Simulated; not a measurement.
The reference is KNbO$_{3}$ in the cubic perovskite structure (space group Pm-3m, No. 221; a = 4.026 Å).

The other end (x = 1) is KNbSe$_{3}$ in the cubic perovskite structure (space group Pm-3m, No. 221; a hypothetical phase, not in the database extracts checked): 26.90 Å³/atom, gap zero; this end may not be an ambient phase.

Level of theory: DFT with PBE, PAW potentials and a 420 eV plane-wave cutoff, scalar-relativistic without spin-orbit coupling.

Before the change:

```
Item        Value
--------  -------
Band gap  1.53 eV
```

Perturbation: a fraction x = 0.333 of the O sites is given to Se, ordered in a cell of 10 atoms (starting symmetry Pmm2) and relaxed in cell and positions. It leaves the perovskite structure on relaxing: the cell ends at 4.02 × 4.21 × 11.64 Å, still Pmm2.

Starting cell:

```
CELL_PARAMETERS angstrom
     -4.45397     0.00000     0.00000
      0.00000    -4.45397     0.00000
      0.00000     0.00000     8.90795
ATOMIC_POSITIONS crystal
  K  0.00000 0.00000 0.00000
  K  0.00000 0.00000 0.50000
  Nb 0.50000 0.50000 0.25000
  Nb 0.50000 0.50000 0.75000
  Se 0.00000 0.50000 0.25000
  O  0.00000 0.50000 0.75000
  O  0.50000 0.50000 0.00000
  Se 0.50000 0.50000 0.50000
  O  0.50000 0.00000 0.25000
  O  0.50000 0.00000 0.75000
```

Q: What does the calculation give for the band gap after the change?

A: The band gap shrinks by 0.88 eV (1.53 eV → 0.65 eV).

Q: What does the calculation give for the mixing energy after the change?

A: The mixing energy comes out as +0.10 eV/atom (to 0.01 eV only: unlike meshes or grids) (against an end that may be hypothetical).

These are small ordered cells, not random alloys; other orderings at the same x differ. No phonon test of stability was made. The final runs are not spin-polarised. Many cubic perovskites are stable only at high temperature; tilts and polar distortions were not tested for the two cubic ends. KNbSe3 has a high density of states at the Fermi level and may be magnetic at this level. Under x(Se) = 0.333, 10 atoms, Pmm2 the cell changed shape so far that it is another structure. This is not the structure that KNbO3 has at room temperature and ambient pressure.
